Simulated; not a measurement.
Take SnClF (space group Pnma, No. 62) as the base.

```yaml
crystal:
  lattice:
    - [6.13854, 0.00000, 0.00000]
    - [0.00000, 4.28718, 0.00000]
    - [0.00000, 0.00000, 10.00819]
  atoms:
    - { symbol: Sn, position: [0.78185, 0.75000, 0.91273] }
    - { symbol: Sn, position: [0.21815, 0.25000, 0.08727] }
    - { symbol: Sn, position: [0.71815, 0.25000, 0.41273] }
    - { symbol: Sn, position: [0.28185, 0.75000, 0.58727] }
    - { symbol: Cl, position: [0.59308, 0.75000, 0.14063] }
    - { symbol: Cl, position: [0.40692, 0.25000, 0.85937] }
    - { symbol: Cl, position: [0.90692, 0.25000, 0.64063] }
    - { symbol: Cl, position: [0.09308, 0.75000, 0.35937] }
    - { symbol: F, position: [0.60652, 0.75000, 0.48152] }
    - { symbol: F, position: [0.39348, 0.25000, 0.51848] }
    - { symbol: F, position: [0.89348, 0.25000, 0.98152] }
    - { symbol: F, position: [0.10652, 0.75000, 0.01848] }
```

Cartesian axes are those of the cell as printed.

Level of theory: Kohn–Sham DFT with the PBEsol functional, run with PAW and 420 eV plane waves, without spin-orbit coupling, earlier PAW set.

Modification: a pure shear with ε_xz = ε_zx = -0.0337; the atoms relax in the strained cell.

Predict the stress tensor and what it implies for the stiffness.

Stress of the strained cell less that of the base (GPa, compression positive):
```
   0.01    0.00    0.39
   0.00    0.02    0.00
   0.39    0.00    0.07
```

Then −Δσ/γ with γ = 2ε = -0.0674 gives secant stiffness values (nonlinear terms included at this strain): C55 ≈ 5.8 GPa.

Stability against distortions was not tested.
